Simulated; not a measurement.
# Short convergence ladders for Mo₃Si (Pmm2, 8 atoms in the cell)

```yaml
crystal:
  lattice:
    - [4.86555, 0.00000, 0.00000]
    - [0.00000, 4.86555, 0.00000]
    - [0.00000, 0.00000, 4.86555]
  atoms:
    - { symbol: Si, position: [0.50000, 0.50000, 0.51028] }
    - { symbol: Si, position: [0.00000, 0.00000, 0.00000] }
    - { symbol: Mo, position: [0.25000, 0.00000, 0.50000] }
    - { symbol: Mo, position: [0.50000, 0.25000, 0.00000] }
    - { symbol: Mo, position: [0.50000, 0.75000, 0.00000] }
    - { symbol: Mo, position: [0.75000, 0.00000, 0.50000] }
    - { symbol: Mo, position: [0.00000, 0.50000, 0.75000] }
    - { symbol: Mo, position: [0.00000, 0.50000, 0.25000] }
```

Base method: PBE (plane waves, PAW).

Base settings: basis.ecutwfc = 420 eV; kpoints.mp_grid.grid = 5 5 5; hamiltonian.xc = pbe; hamiltonian.pseudopotentials = {kind: paw} (the program's default PAW files); scf.occupations.method = fermi_dirac; scf.occupations.width = 0.1 eV.

The count of work is k-points × plane waves × bands × iterations; it is no time. Core times come from one kind of shared machine, to one figure; runs under 30 s give none.

**The k-point mesh**

The second cell is the first with its lattice scaled by 0.98.

Only quantities that move along the ladder and can be compared are tabulated.

```tsv
kpoints.mp_grid.grid	free energy less the last step's (meV/atom)	energy of the compressed cell less the first (meV/atom)	pressure (GPa)	largest difference of a force vector from the last step's (eV/Å)	count of work / last	core time / last (rough)
1 1 1	-405.74	50.36	0.64	0.154	0.0018	–
3 3 3	-19.87	76.94	5.69	0.027	0.011	–
5 5 5	-8.04	79.69	6.12	0.003	0.037	–
6 6 6	3.22	83.82	6.84	0.002	0.088	–
10 10 10	0.32	82.94	6.67	0.000	0.30	0.3
11 11 11	-0.09	82.55	6.61	0.000	0.30	0.3
13 13 13	-0.04	82.63	6.62	0.000	0.47	0.5
16 16 16	0.00	82.69	6.63	0.000	1.0	1
```

Coarsest kpoints.mp_grid.grid that holds the energy of the compressed cell less the first within 2 meV/atom of the last step, with all finer ones: 6 6 6, at 0.088 of the last step's count of work; the step before is off by 3.0 meV/atom.

Coarsest kpoints.mp_grid.grid that holds the pressure within 0.1 GPa of the last step, with all finer ones: 10 10 10, at 0.30 of the last step's count of work and about 0.3 of the last step's time; the step before is off by 0.21 GPa.

Coarsest kpoints.mp_grid.grid that holds the forces within 0.005 eV/Å of the last step, with all finer ones: 5 5 5, at 0.037 of the last step's count of work; the step before is off by 0.027 eV/Å.

**The k-point mesh at a smearing width of 0.05 eV**

In this ladder: scf.occupations.width = 0.05 eV.

The second cell is the first with its lattice scaled by 0.98.

Only quantities that move along the ladder and can be compared are tabulated.

| kpoints.mp_grid.grid | free energy less the last step's (meV/atom) | energy of the compressed cell less the first (meV/atom) | pressure (GPa) | largest difference of a force vector from the last step's (eV/Å) | count of work / last | core time / last (rough) |
|---|---|---|---|---|---|---|
| 3 3 3 | -16.74 | 77.20 | 5.68 | 0.039 | 0.023 | – |
| 4 4 4 | 18.08 | 88.15 | 7.58 | 0.007 | 0.079 | – |
| 5 5 5 | -8.99 | 78.74 | 5.93 | 0.005 | 0.079 | – |
| 6 6 6 | 3.69 | 82.71 | 6.64 | 0.002 | 0.19 | – |
| 8 8 8 | 1.98 | 82.99 | 6.66 | 0.001 | 0.36 | 0.3 |
| 9 9 9 | -1.19 | 81.64 | 6.43 | 0.001 | 0.36 | 0.4 |
| 11 11 11 | -0.02 | 82.16 | 6.52 | 0.000 | 0.63 | 0.6 |
| 13 13 13 | 0.00 | 82.22 | 6.54 | 0.000 | 1.0 | 1 |

Coarsest kpoints.mp_grid.grid that holds the forces within 0.01 eV/Å of the last step, with all finer ones: 4 4 4, at 0.079 of the last step's count of work; the step before is off by 0.039 eV/Å.

Coarsest kpoints.mp_grid.grid that holds the energy of the compressed cell less the first within 2 meV/atom of the last step, with all finer ones: 6 6 6, at 0.19 of the last step's count of work; the step before is off by 3.5 meV/atom.

Coarsest kpoints.mp_grid.grid that holds the pressure within 0.05 GPa of the last step, with all finer ones: 11 11 11; the step before is off by 0.11 GPa.

The energy difference between the two cells stays within 1 meV/atom of the last step's from 6 6 6 on, the total only from 11 11 11 on: much of the error is common to both cells and cancels.

**The width of Gaussian smearing**

In this ladder: kpoints.mp_grid.grid = 8 8 8; scf.occupations.method = gaussian.

Narrow widths need finer meshes than wide ones, so the last steps can hold mesh noise.

Only quantities that move along the ladder and can be compared are tabulated; pressure and forces are left out, as mesh noise rules them at narrow widths.

```tsv
scf.occupations.width	free energy less the last step's (meV/atom)	energy extrapolated to zero width less the last step's (meV/atom)
1 eV	-125.43	9.67
0.5 eV	-30.65	-0.77
0.3 eV	-11.16	-0.39
0.2 eV	-4.93	-0.20
0.1 eV	-1.01	0.00
0.05 eV	0.00	0.00
```

Widest scf.occupations.width that holds the free energy within 2 meV/atom: not settled: the last two steps still differ by 1.0 meV/atom, over half the tolerance, so the ladder does not show it.

Widest scf.occupations.width that holds the energy extrapolated to zero width within 0.5 meV/atom of the last step, with all finer ones: 0.3 eV; the step before is off by 0.77 meV/atom.

The extrapolation to zero width removes most of the smearing's effect on the energy.

On the base run: the starting cell has typed, rounded lattice constants, without a prior relaxation at this level. Its lattice was rescaled by up to half a per cent. One atom was moved a little off its site on purpose. Spin polarisation is off. In the base run, with a pressure of about 6 GPa the cell is away from its equilibrium volume at this level. The program's pressure includes its estimate of the finite-basis (Pulay) stress.

Left out of this page: 2 runs of the series outside the window shown, repeating another row's setting, or not comparable; 1 run of the series stopped by limits of time or memory.

Keys are those of the program.
